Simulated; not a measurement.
CdSe, response to strain

The parent structure is CdSe in the zinc blende structure (space group F-43m, No. 216; a = 6.133 Å). Axes: x, y, z lie along the cube axes.

Strains are applied to the cell and any free atomic positions relax; under stress the whole cell relaxes.

The values are results of r2SCAN, PAW, 500 eV (no spin-orbit coupling), not measurements.

Candidates:
(a) isotropic strain −0.59 %
(b) uniaxial stress, 2 GPa compression along x
(c) isotropic strain +1.24 %
(d) isotropic strain +0.56 %

Base values:

Band gap: 1.04 eV

**Question.** Order them by band gap, lowest first.

**Answer.** (b) uniaxial stress, 2 GPa compression along x (0.76 eV), (c) isotropic strain +1.24 % (0.96 eV), (d) isotropic strain +0.56 % (1.00 eV), (a) isotropic strain −0.59 % (1.08 eV)

Gaps are Kohn–Sham eigenvalue differences; semilocal functionals usually give less than the measured gap. Under the 2 GPa uniaxial load the cell shortens along x from 6.13 to 5.26 Å and widens sideways, so (b) is a heavily distorted tetragonal structure, far beyond the small strains of the other candidates. Stability under load was not tested beyond the relaxation.
